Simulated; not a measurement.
Cell and atoms of amorphous B60O90:

```
CELL_PARAMETERS angstrom
     12.98449    -0.31290     0.13416
     -0.31290    12.38366    -0.20832
      0.13416    -0.20832    12.64770
ATOMIC_POSITIONS crystal
  B  0.98931 0.14495 0.01963
  B  0.13999 0.17636 0.76867
  B  0.18141 0.62401 0.46750
  B  0.94851 0.13444 0.76452
  B  0.01605 0.56001 0.89490
  B  0.51819 0.78128 0.24732
  B  0.76588 0.22145 0.11564
  B  0.65003 0.92213 0.26563
  B  0.93586 0.86967 0.56967
  B  0.79655 0.63129 0.34980
  B  0.18521 0.94290 0.63400
  B  0.81580 0.53398 0.17909
  B  0.96188 0.61309 0.70489
  B  0.12786 0.04474 0.48648
  B  0.99029 0.05570 0.36734
  B  0.19076 0.42271 0.41288
  B  0.28226 0.34836 0.98451
  B  0.63518 0.10644 0.47321
  B  0.17856 0.68022 0.07767
  B  0.02070 0.35465 0.45724
  B  0.89248 0.94413 0.74546
  B  0.46869 0.08204 0.40496
  B  0.35669 0.95539 0.96115
  B  0.26081 0.02865 0.79885
  B  0.09569 0.49393 0.05696
  B  0.30843 0.66998 0.76275
  B  0.64739 0.07735 0.03683
  B  0.37062 0.48026 0.42636
  B  0.86222 0.27908 0.95390
  B  0.63560 0.67313 0.43015
  B  0.78825 0.76665 0.48686
  B  0.10833 0.29940 0.05773
  B  0.10422 0.79976 0.51044
  B  0.92339 0.44440 0.59881
  B  0.01614 0.94594 0.05558
  B  0.38900 0.27769 0.11230
  B  0.84187 0.36930 0.43765
  B  0.57533 0.54002 0.93655
  B  0.15224 0.98854 0.30698
  B  0.50272 0.22074 0.53472
  B  0.67004 0.70616 0.87222
  B  0.16502 0.88013 0.14582
  B  0.47951 0.96441 0.26047
  B  0.69469 0.88997 0.97982
  B  0.88788 0.32827 0.76508
  B  0.30063 0.75596 0.93912
  B  0.45998 0.10813 0.03992
  B  0.83934 0.75306 0.78164
  B  0.40640 0.34324 0.67538
  B  0.88453 0.62311 0.02742
  B  0.70924 0.30594 0.29597
  B  0.64802 0.46144 0.09981
  B  0.42188 0.42359 0.86006
  B  0.48172 0.61768 0.33784
  B  0.78720 0.03751 0.36815
  B  0.21146 0.35562 0.71129
  B  0.33819 0.59254 0.58459
  B  0.14891 0.55452 0.75170
  B  0.54202 0.32505 0.20477
  B  0.85634 0.81999 0.05082
  O  0.34983 0.73207 0.84388
  O  0.07608 0.49588 0.94797
  O  0.93387 0.32938 0.39768
  O  0.55912 0.03457 0.43416
  O  0.42260 0.52277 0.34043
  O  0.69232 0.60803 0.36238
  O  0.65331 0.80060 0.92679
  O  0.48572 0.47646 0.93058
  O  0.47447 0.29828 0.60545
  O  0.56211 0.14057 0.04660
  O  0.83613 0.86324 0.79625
  O  0.64805 0.52464 0.01278
  O  0.75705 0.68679 0.81109
  O  0.58095 0.99470 0.23131
  O  0.11799 0.33973 0.41077
  O  0.18563 0.29860 0.98181
  O  0.32879 0.01234 0.87747
  O  0.75037 0.35105 0.38476
  O  0.42856 0.00075 0.02902
  O  0.72100 0.48202 0.17640
  O  0.15919 0.52881 0.41416
  O  0.85313 0.58451 0.26906
  O  0.76416 0.24868 0.22070
  O  0.31506 0.85495 0.98745
  O  0.87937 0.53534 0.08853
  O  0.45202 0.40337 0.75763
  O  0.13644 0.28364 0.74445
  O  0.42107 0.03775 0.31652
  O  0.12269 0.71015 0.44805
  O  0.36959 0.62825 0.68430
  O  0.82824 0.71139 0.05239
  O  0.15977 0.03721 0.58895
  O  0.48533 0.67360 0.24578
  O  0.83250 0.84616 0.55175
  O  0.20091 0.65014 0.76737
  O  0.43464 0.16936 0.46311
  O  0.80382 0.29616 0.04468
  O  0.83773 0.43137 0.52749
  O  0.05338 0.01806 0.28574
  O  0.17168 0.84247 0.58460
  O  0.87813 0.04778 0.77744
  O  0.16535 0.77039 0.13831
  O  0.19239 0.00921 0.40620
  O  0.84544 0.70878 0.41404
  O  0.24063 0.67575 0.98769
  O  0.19067 0.46497 0.71481
  O  0.68279 0.74866 0.49778
  O  0.11947 0.94428 0.07441
  O  0.05081 0.11405 0.78106
  O  0.08333 0.39661 0.10523
  O  0.32368 0.38505 0.89139
  O  0.29372 0.40233 0.40905
  O  0.44267 0.28305 0.20507
  O  0.74236 0.95368 0.30736
  O  0.20713 0.92896 0.23552
  O  0.85153 0.34316 0.87013
  O  0.00943 0.84274 0.49579
  O  0.93302 0.19990 0.94909
  O  0.95154 0.56678 0.61152
  O  0.05799 0.20293 0.08283
  O  0.73748 0.11831 0.07863
  O  0.97218 0.03558 0.02053
  O  0.03121 0.08029 0.46643
  O  0.23195 0.13286 0.79031
  O  0.38702 0.18435 0.04931
  O  0.39237 0.51716 0.52910
  O  0.62177 0.81195 0.25839
  O  0.96116 0.92206 0.66288
  O  0.33244 0.36013 0.08013
  O  0.30209 0.32501 0.66522
  O  0.44490 0.85803 0.24581
  O  0.03769 0.56430 0.78259
  O  0.94249 0.62365 0.93408
  O  0.53057 0.66253 0.42651
  O  0.60563 0.19410 0.53369
  O  0.57281 0.38272 0.11620
  O  0.01563 0.39342 0.55857
  O  0.25510 0.63944 0.54392
  O  0.95802 0.85013 0.06652
  O  0.59271 0.62565 0.87298
  O  0.89040 0.41593 0.70626
  O  0.60276 0.30833 0.28827
  O  0.88886 0.06147 0.34880
  O  0.91602 0.22843 0.72815
  O  0.63793 0.98039 0.98156
  O  0.78329 0.89326 0.03764
  O  0.12856 0.58551 0.11059
  O  0.23203 0.94410 0.73093
  O  0.73718 0.09504 0.44719
  O  0.92750 0.70909 0.74109
```

Methods: PBE-D3(BJ), scalar-relativistic without spin-orbit coupling; r2SCAN, scalar-relativistic without spin-orbit coupling; HSE06-D3(BJ), scalar-relativistic without spin-orbit coupling. Neutral PBE cell, which sets geometry, pressure and energy: sampling: a 2×2×2 Γ-centred mesh; Fermi-Dirac width 0.02 eV; no spin polarisation. Exact exchange is cut at the faces of this 12 Å cell, which leaves hybrid gaps a finite-size error.

The cell was made by melting and quenching with the CHGNet potential and then relaxed with DFT. O atoms were pushed apart under 1.9 Å during the dynamics, to hinder bonds among them. The hot cell started wider than the set density and was brought back towards it in steps. It is the lowest in DFT energy of 4 quenches. It is a model cell: composition and starting density were chosen by hand, and all elements were melted together. The geometry includes D3(BJ) dispersion. Its density started from a set value of 1.83 and ended at 1.71 g/cm³. The simulated quench (nominally 170 K/ps over its main leg) is rapid and tends to freeze in more defects than a deposited or slowly cooled glass has. One small periodic cell is one sample of the glass; other quenches scatter about these values. Volume and shape were free in the relaxation.

### Question
Give the pressure, the energy against reference phases and the spacing of the highest filled and lowest empty levels.

### Answer

| Quantity | Result |
|---|---|
| Pressure on a 2×2×2 Γ-centred mesh | 0.03 GPa |
| Largest force and stress component on that mesh (the relaxation ran on the zone centre alone) | 0.01 eV/Å and 0.1 GPa |
| Energy relative to B2O3 (P3_121) (lowest mix at this level among the phases computed, not always the ambient ones) | 0.069 eV/atom |
| Gap between localised states on a 2×2×2 Γ-centred mesh (PBE) | 4.84 eV |
| Gap between localised states at the zone centre (PBE) | 4.84 eV |
| Gap between localised states at the zone centre (r2SCAN) | 5.59 eV |
| Gap between localised states at the zone centre (HSE06) | 6.69 eV |
| Distance between the nearest levels spread over more than a fifth of the atoms or a third of the atoms of their main element (six at least) (PBE, zone centre) | 6.21 eV |

### Question
At PBE and the zone centre, how localised are the states just below and above the Fermi level (participation number: the atoms over which a state spreads)?

### Answer
The highest filled state is spread over 5.2 atoms' worth, largest on O98, with weights by element (charge in smoothed Voronoi cells) O 0.93, B 0.07. The lowest empty state is spread over 10.1 atoms' worth, largest on B58, with weights by element (charge in smoothed Voronoi cells) B 0.66, O 0.34.

At PBE the levels at both edges of the gap are localised (band-tail or defect states), and the nearest spread-out levels lie 6.2 eV apart at the zone centre.

Neighbours within B-B 1.97 Å, B-O 1.68 Å, O-O 1.58 Å count as bonded. Two cations that share two anions don't count as bonded, nor two that share one unless they lie closer than B-B 1.80 Å.

Added carriers, by PBE-D3(BJ), scalar-relativistic without spin-orbit coupling on the zone centre alone. Charged cells keep the cell fixed and stand in a uniform background, with no image correction, at a width of 0.01 eV; where the count is odd the moment is locked at 1 μB, unless the neutral cell bore moments. Each starts from the undistorted neutral geometry alone. PBE's self-interaction favours spread-out carriers, so it can miss traps that a hybrid finds.

### Question
What happens at PBE when the cell takes an extra electron and the atoms relax?

### Answer
Relaxation lowers the charged cell by 0.97 eV. The largest moves are B58 0.49 Å, O119 0.46 Å, O141 0.42 Å, O81 0.41 Å. The level that holds the added charge spreads over 4.8 atoms' worth, most on B58 (weight 0.43): a localised (trapped) carrier, which neighbours of that atom can share. No bond crosses its cut-off with a change of over 0.15 Å. Made neutral again at that geometry, the cell lies +1.78 eV from the neutral start.

### Question
What happens at PBE when the cell takes a hole and the atoms relax?

### Answer
Relaxation lowers the charged cell by 0.16 eV. The largest moves are O150 0.31 Å, O119 0.28 Å, O75 0.22 Å, O137 0.21 Å. The level that was emptied spreads over 9.8 atoms' worth, most on O98 (weight 0.21): a partly localised carrier. No bond crosses its cut-off with a change of over 0.15 Å. Made neutral again at that geometry, the cell lies +0.28 eV from the neutral start.
